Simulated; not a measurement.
Consider MnSi (space group P2_13, No. 198; a = 4.5603 Å; ferromagnetic).

Method: r2SCAN/PAW, scalar-relativistic without spin-orbit coupling, earlier PAW set.

One change was made to it. Results:

```tsv
quantity	base	after
density	5.81 g/cm³	5.87 g/cm³
shortest interatomic distance	2.321 Å	2.315 Å
```

Q: Which change produced these results?
A) pressure 4.2 GPa
B) pressure 9 GPa
C) pressure 1.8 GPa
D) pressure 18 GPa

A: C, pressure 1.8 GPa. For comparison, the density in the other runs: pressure 9 GPa gives 6.08 g/cm³; pressure 4.2 GPa gives 5.94 g/cm³; pressure 18 GPa gives 6.33 g/cm³.

Other magnetic orders, which the real material may have, were not ruled out. Load acts through the strain it causes; cell and atoms are relaxed under it. Whether these cells are dynamically stable was not tested. No other phases were tried under pressure.
